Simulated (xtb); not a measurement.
xtb 6.7.1, GFN2-xTB: Ti(OEt)3(OtBu) (CC[O][Ti]([O]CC)([O]CC)[O]C(C)(C)C), 39 atoms. The geometry is a generated start, not checked to be a minimum at this level.

- run flags = --grad
- method = GFN2-xTB
- --acc = 1 (default)
- --etemp (K) = 300 (default)
- basis functions = 90
- valence electrons = 92

Charge 0 and multiplicity 1 are set for this test and not shown to be the ground state.

One run each on 1 thread. Values of broydamp tried: 0.02, 0.05, 0.1, 0.2, 0.4 (default), 0.6, 0.8, 1.

Task: Predict the course of the SCC iterations along this series.

Result: Fewest SCC iterations, within one of each other: 0.4 (default) with 12, 0.6 with 11, 0.8 with 11, 1 with 12. The count rises to 18 at 0.02. All converge to one solution.

| broydamp | SCC iterations | end |
|---|---|---|
| 0.02 | 18 | same solution |
| 0.05 | 16 | same solution |
| 0.1 | 15 | same solution |
| 0.2 | 13 | same solution |
| 0.4 (default) | 12 | same solution |
| 0.6 | 11 | same solution |
| 0.8 | 11 | same solution |
| 1 | 12 | same solution |
